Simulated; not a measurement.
Start from MgS in the rock salt structure (space group Fm-3m, No. 225; a = 5.230 Å). Axes: x, y, z lie along the cube axes.

Level of theory: PBE (plane waves to 420 eV, PAW, no spin-orbit coupling), earlier PAW set.

Before the change:

The valence-band top at Γ is 0.00, 0.00, 0.00 eV.

Modification: compressive biaxial strain of 2.20 % in the plane normal to [001], as in epitaxy on a mismatched substrate; the out-of-plane cell vector and the atoms relax.

Problem. Estimate the effect on the valence-band top at Γ.

Solution. The valence-band top at Γ (three highest levels, from the VBM) changes from 0.00, 0.00, 0.00 eV to 0.00, -0.14, -0.14 eV.

Problem. What happens to the in-plane stress?

Solution. The mean in-plane stress (compression positive) is +4.0 GPa.

Problem. How does this affect the hole mass?

Solution. The hole mass is 0.24 mₑ out of plane, 0.98 mₑ in plane (at Γ).

The levels and masses belong to the bands next to the band gap. Effective masses come from finite differences of ±0.01 Å⁻¹. No phonon test of stability was made.

The program is an electronic-structure code.
